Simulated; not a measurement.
**Hypothetical diamond Ru: thickness series**

Consider Ru in the diamond structure (space group Fd-3m, No. 227; a = 5.391 Å; a hypothetical phase, not in the database extracts checked). Axes: x, y, z lie along the cube axes.

Free-standing slabs (2 atom(s) a layer) normal to [110] with 15 Å of vacuum; in-plane cell held at bulk.

Computed with PBEsol, PAW, 420 eV (no spin-orbit coupling).

Notes on the quantities. excess energy per area of both faces: slab less bulk energy over the cell's area: twice a surface energy; uncertain by up to 0.1 J/m²; layer's space group: with vacuum.

```csv
change,thickness between the outermost nuclei,excess energy per area of both faces,layer's space group
1 layer,–,–,Pmma (No. 51)
2 layers,1.88 Å,4.24 J/m²,Pmna (No. 53)
3 layers,3.88 Å,4.43 J/m²,Pmma (No. 51)
4 layers,5.77 Å,4.4 J/m²,Pmna (No. 53)
5 layers,7.68 Å,4.4 J/m²,Pmma (No. 51)
6 layers,9.57 Å,4.4 J/m²,Pmna (No. 53)
7 layers,11.48 Å,4.4 J/m²,Pmma (No. 51)
```

The excess energy carries the mismatch between the slab's and the bulk's meshes. Stability against distortions was not tested. All final runs are without spin polarisation. Ru has a high density of states at the Fermi level and may be magnetic at this level.
